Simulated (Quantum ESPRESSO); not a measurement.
Convergence test for ZnPd₃ (I4/mmm, 4 atoms in the cell)

```cif
data_Pd6Zn2
_chemical_formula_sum 'Zn2 Pd6'
_space_group_name_H-M_alt 'I4/mmm'
_space_group_IT_number 139
_space_group_name_Hall '-I 4 2'
_cell_length_a 3.90765
_cell_length_b 3.90765
_cell_length_c 7.64884
_cell_angle_alpha 90.000
_cell_angle_beta 90.000
_cell_angle_gamma 90.000
loop_
_atom_site_label
_atom_site_type_symbol
_atom_site_symmetry_multiplicity
_atom_site_Wyckoff_symbol
_atom_site_fract_x
_atom_site_fract_y
_atom_site_fract_z
_atom_site_occupancy
Zn1 Zn 2 a 0.00000 0.00000 0.00000 1
Pd1 Pd 4 d 0.00000 0.50000 0.25000 1
Pd2 Pd 2 b 0.00000 0.00000 0.50000 1
```
(The calculation used a cell of 4 atoms; values per cell refer to that cell.)

Computed with PBEsol, PSlibrary ultrasoft (PBE) pseudopotentials (plane waves; Quantum ESPRESSO).

The starting cell comes from a database of computed structures (which also holds hypothetical and non-ambient phases and stackings), without a prior relaxation at this level. Spin polarisation is off. In the base run, with a pressure of about -4 GPa the cell is away from its equilibrium volume at this level.

Held fixed: occupations = smearing; smearing = gaussian; degauss = 0.0036749 Ry; input_dft = pbesol; potentials = {Zn: Zn.pbe-dn-rrkjus_psl.1.0.0.UPF, Pd: Pd.pbe-n-rrkjus_psl.1.0.0.UPF}; K_POINTS = automatic 8 8 8 0 0 0; conv_thr = 1e-10 Ry; mixing_beta = 0.4. Moved along with it: ecutrho.

ΔF is the free energy per atom less that of the last row (65 Ry).

| ecutwfc | ΔF (meV/atom) | pressure (GPa) | plane waves | iterations |
|---|---|---|---|---|
| 20 Ry | 10178.7 | -484.08 | 623 | 13 |
| 25 Ry | 1877.2 | -125.29 | 864 | 12 |
| 30 Ry | 328.1 | -27.54 | 1108 | 12 |
| 35 Ry | 90.0 | -7.25 | 1395 | 13 |
| 40 Ry | 50.1 | -4.88 | 1734 | 13 |
| 45 Ry | 29.1 | -4.64 | 2039 | 13 |
| 50 Ry | 15.0 | -4.28 | 2384 | 13 |
| 57 Ry | 4.9 | -3.87 | 2897 | 13 |
| 65 Ry | 0.00 | -3.69 | 3523 | 13 |

Energy within 10 meV/atom of the last row: from ecutwfc = 57 Ry on; the one before it is off by 15 meV/atom. Only the last setting checks this, so the series should go further.
